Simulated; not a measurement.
```xyz
24
Lattice="4.2147 0.0000 0.0000 0.0000 4.2147 0.0000 0.0000 0.0000 35.9440" Properties=species:S:1:pos:R:3 pbc="T T T"
Ga     0.0000     0.0000     0.0656
As     2.1074     0.0000     1.4581
Ga     2.1074     2.1074     2.8491
As     0.0000     2.1074     4.2396
Ga     0.0000     0.0000     5.6298
As     2.1074     0.0000     7.0198
Ga     2.1074     2.1074     8.4098
As     0.0000     2.1074     9.7999
Ga     0.0000     0.0000    11.1904
As     2.1074     0.0000    12.5814
Ga     2.1074     2.1074    13.9739
As     0.0000     2.1074    15.3540
In     0.0000     0.0000    16.9685
As     2.1074     0.0000    18.5719
In     2.1074     2.1074    20.1760
As     0.0000     2.1074    21.7814
In     0.0000     0.0000    23.3864
As     2.1074     0.0000    24.9918
In     2.1074     2.1074    26.5971
As     0.0000     2.1074    28.2021
In     0.0000     0.0000    29.8075
As     2.1074     0.0000    31.4116
In     2.1074     2.1074    33.0150
As     0.0000     2.1074    34.6295
```

Values marked by level come from PBE (plane waves to 420 eV, PAW); r2SCAN (plane waves to 500 eV, PAW). Geometries and values that name no level are of the first. No spin–orbit coupling; PBE gaps are too small against experiment. Its k-point mesh 7×7×1, Fermi–Dirac width 0.01 eV.

**Question.** This cell holds two materials in layers. Name them, and give its gap.

**Answer.** A (001) superlattice of 6 double layers of GaAs and 6 of InAs (both in the zinc blende type), in-plane lattice that of InP; the cell holds Ga6As12In6.
strain of bulk GaAs held on this lattice, in plane and along the normal: +3.74 %, then -3.25 %
strain of bulk InAs held on this lattice, in plane and along the normal: -3.66 %, then +3.74 %
PBE gap of the superlattice over the mesh and listed points off it: under 0.05 eV
r2SCAN gap of the superlattice over the mesh and listed points off it: 0.06 eV
